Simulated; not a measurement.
# What In interstitial (started 2.41 Å from the nearest host atom) does to InP

The parent structure is an 8-atom supercell of InP in the zinc blende structure (space group F-43m, No. 216; a = 5.9073 Å) at its relaxed geometry.

Perturbation: one In atom is added in an open site, starting 2.41 Å from the nearest host atom, atoms relaxed at fixed cell, starting from a slightly rattled geometry.

Calculations: r2SCAN, no spin-orbit coupling, earlier PAW set. k-mesh 4×4×4 (Γ-centred); smearing 0.01 eV (Fermi–Dirac).

```json
[
 {"quantity": "largest displacement of a host atom from its site in the perfect cell", "base": "–", "changed": "0.11 Å", "shift": "–"},
 {"quantity": "final site of the added atom", "base": "–", "changed": "4 P at 2.66 Å and 6 In at 2.95 Å", "shift": "–"}
]
```

Final structure:

```yaml
crystal:
  lattice:
    - [-5.90731, 0.00000, 0.00000]
    - [0.00000, 0.00000, 5.90731]
    - [0.00000, 5.90731, 0.00000]
  atoms:
    - { symbol: P, position: [0.26876, 0.74679, 0.76969] }
    - { symbol: P, position: [0.74877, 0.74686, 0.24899] }
    - { symbol: P, position: [0.74795, 0.26722, 0.76936] }
    - { symbol: P, position: [0.26890, 0.26743, 0.24906] }
    - { symbol: In, position: [0.00863, 0.00748, 0.00921] }
    - { symbol: In, position: [0.50853, 0.00671, 0.50905] }
    - { symbol: In, position: [0.50873, 0.50722, 0.00942] }
    - { symbol: In, position: [0.00861, 0.50701, 0.50953] }
    - { symbol: In, position: [0.00868, 0.00716, 0.50936] }
```

The cell is small, so the values are those of an ordered compound at a high defect concentration; dilute-limit values will differ. Seeded moments were not kept for In interstitial (started 2.41 Å from the nearest host atom). The defect cell is spin-polarised and ends with 0.0 μB.
